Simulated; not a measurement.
# CsPbBr3, pressure series

Take CsPbBr$_{3}$ in the cubic perovskite structure (space group Pm-3m, No. 221) as the base.

```xyz
5
Lattice="6.0028 0.0000 0.0000 0.0000 6.0028 0.0000 0.0000 0.0000 6.0028" Properties=species:S:1:pos:R:3 pbc="T T T"
Cs     0.0000     0.0000     0.0000
Pb     3.0014     3.0014     3.0014
Br     3.0014     0.0000     3.0014
Br     0.0000     3.0014     3.0014
Br     3.0014     3.0014     0.0000
```

Cell and atoms are relaxed at each pressure.

Level of theory: PBE (plane waves to 420 eV, PAW, no spin-orbit coupling).

Notes on the quantities. enthalpy: H = E + PV relative to the base's energy.

```json
[
 {"change": "base", "density": "4.45 g/cm³", "enthalpy": "–"},
 {"change": "pressure −2 GPa", "density": "3.81 g/cm³", "enthalpy": "-0.58 eV/atom"},
 {"change": "pressure −1 GPa", "density": "4.18 g/cm³", "enthalpy": "-0.28 eV/atom"},
 {"change": "pressure 0.3 GPa", "density": "4.52 g/cm³", "enthalpy": "+0.08 eV/atom"},
 {"change": "pressure 0.7 GPa", "density": "4.61 g/cm³", "enthalpy": "+0.19 eV/atom"},
 {"change": "pressure 1.5 GPa", "density": "4.77 g/cm³", "enthalpy": "+0.39 eV/atom"},
 {"change": "pressure 3 GPa", "density": "5.03 g/cm³", "enthalpy": "+0.76 eV/atom"},
 {"change": "pressure 5 GPa", "density": "5.32 g/cm³", "enthalpy": "+1.22 eV/atom"},
 {"change": "pressure 7.5 GPa", "density": "___", "enthalpy": "+1.77 eV/atom"},
 {"change": "pressure 10 GPa", "density": "5.89 g/cm³", "enthalpy": "+2.29 eV/atom"}
]
```

Q: What belongs in the blanks?

A: 
- pressure 7.5 GPa, density: 5.62 g/cm³

Load acts through the strain it causes; cell and atoms are relaxed under it. Whether these cells are dynamically stable was not tested. Competing high-pressure phases were not computed. Many cubic perovskites are stable only at high temperature; tilts and polar distortions were not tested. This is not the structure that CsPbBr3 has at room temperature and ambient pressure.

The program is a quantum-chemistry and plane-wave code.
